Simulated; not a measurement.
The starting structures come from a database of crystals and need not be the phases stable at ambient conditions.

 Where the default PAW files enter, the runs use the earlier of the program's two default sets.

## Evanescent states of Sr2FeH6 (Fm-3m, not sure to be the ambient phase, 9 atoms a cell, 11.3 Å³ an atom) along the normal of (001)

The numbers are results of r2SCAN (plane waves, PAW), not measurements.

The gap is the functional's own, uncorrected, and κ follows it; spin-orbit coupling is left out.

Energies count from the valence-band top; κ is the least over a 6×6 mesh across the current.

| E (eV) | κ (1/Å) | where |
|---|---|---|
| 0.05 | 0.229 | Γ |
| 0.15 | 0.407 | Γ |
| 0.25 | 0.499 | Γ |
| 0.35 | 0.496 | Γ |
| 0.45 | … | Γ |
| 0.55 | … | Γ |
| 0.65 | … | Γ |
| 0.75 | … | Γ |
| 0.85 | … | Γ |
| 0.95 | … | Γ |
| 1.05 | … | Γ |
| 1.15 | … | Γ |
| 1.25 | … | Γ |
| 1.35 | … | Γ |
| 1.45 | … | Γ |
| 1.55 | 0.247 | Γ |
| 1.65 | 0.203 | Γ |
| 1.75 | 0.147 | Γ |
| 1.85 | 0.037 | Γ |

### Question
Some entries are withheld; supply them.

### Answer

- 0.45, κ (1/Å): 0.492
- 0.55, κ (1/Å): 0.488
- 0.65, κ (1/Å): 0.484
- 0.75, κ (1/Å): 0.480
- 0.85, κ (1/Å): 0.461
- 0.95, κ (1/Å): 0.433
- 1.05, κ (1/Å): 0.406
- 1.15, κ (1/Å): 0.378
- 1.25, κ (1/Å): 0.349
- 1.35, κ (1/Å): 0.318
- 1.45, κ (1/Å): 0.285
